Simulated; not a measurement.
Some atoms of an NVE trajectory of Mo (bcc), cell Mo54, begun in the crystal structure, held near 2 GPa [in the run: it stayed crystalline; mean temperature 290 K (target 300 K); density 10.12 g/cm³]; time step 3.0 fs, velocity Verlet. Computed with PBE (plane waves, PAW). On the run's last frame a denser k-mesh moved the forces by 0.094 eV/Å rms, the static pressure by 0.47 GPa and the free energy by -8 meV/atom, which is about how far such values are converged.

| atom | mass (u) | x y z (Å) | v (Å/fs) | F (eV/Å) |
|---|---|---|---|---|
| Mo5 | 95.950 | 0.01666 0.01656 6.41206 | 0.002326 -0.001619 -0.001030 | -0.1182 0.0934 -0.0677 |
| Mo13 | 95.950 | -0.12530 6.23767 0.06291 | -0.000865 -0.000785 0.001502 | 0.6831 0.5766 0.1304 |
| Mo26 | 95.950 | 4.81321 4.81523 1.64223 | -0.001002 0.001108 -0.000094 | -1.1261 -0.9043 0.6288 |
| Mo27 | 95.950 | 3.18445 3.23937 3.31233 | -0.000618 -0.000189 -0.001800 | -0.2098 -0.2531 -0.8025 |
| Mo39 | 95.950 | 6.29120 -0.00677 3.18842 | -0.000750 -0.003440 -0.000660 | 0.5951 0.0169 0.6768 |
| Mo49 | 95.950 | 6.25118 6.32268 0.07029 | 0.000506 0.001112 -0.002472 | 0.0314 -0.2195 0.6669 |

Problem. Give their positions one step later.

Solution. x' = x + vΔt + FΔt²/(2m), with 1 eV/(Å·u) = 0.0096485 Å/fs².
| atom | x' y' z' (Å) |
|---|---|
| Mo5 | 0.02358 0.01174 6.40894 |
| Mo13 | -0.12759 6.23557 0.06747 |
| Mo26 | 4.80970 4.81814 1.64223 |
| Mo27 | 3.18250 3.23869 3.30657 |
| Mo39 | 6.28922 -0.01708 3.18674 |
| Mo49 | 6.25272 6.32592 0.06317 |
